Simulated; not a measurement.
**CdSiP2 (model structure, started from the chalcopyrite type, I-42d, No. 122, 8 atoms in the cell)**

Computed with r²SCAN+rVV10 (PAW).

Settings: plane-wave cutoff 560 eV, 10×10×10 k mesh, Fermi–Dirac smearing 0.01 eV, scalar-relativistic PAW data made under PBE.

Cell (relaxed at this level):

```
CdP2Si
1.0
   -2.83907     2.83907     5.22359
    2.83907    -2.83907     5.22359
    2.83907     2.83907    -5.22359
Cd Si P
2 2 4
Direct
  0.75000   0.25000   0.50000
  0.00000   0.00000   0.00000
  0.25000   0.75000   0.50000
  0.50000   0.50000   0.00000
  0.17063   0.12500   0.54563
  0.57937   0.62500   0.45437
  0.37500   0.82937   0.95437
  0.87500   0.42063   0.04563
```

For CdSiP2 (model structure, started from the chalcopyrite type, I-42d, No. 122, 8 atoms in the cell), the band gap is 1.53 eV (on the SCF k mesh).

Note: the relaxation could raise the start's symmetry but not lower it, so the cell can be a saddle point.

Spin–orbit coupling is not included.

Computing time: around 11 core-minutes (rough).

A model structure was made by putting elements into a prototype or built by hand; it is no filed structure, need not be a known phase, and can be a saddle point held by its symmetry.
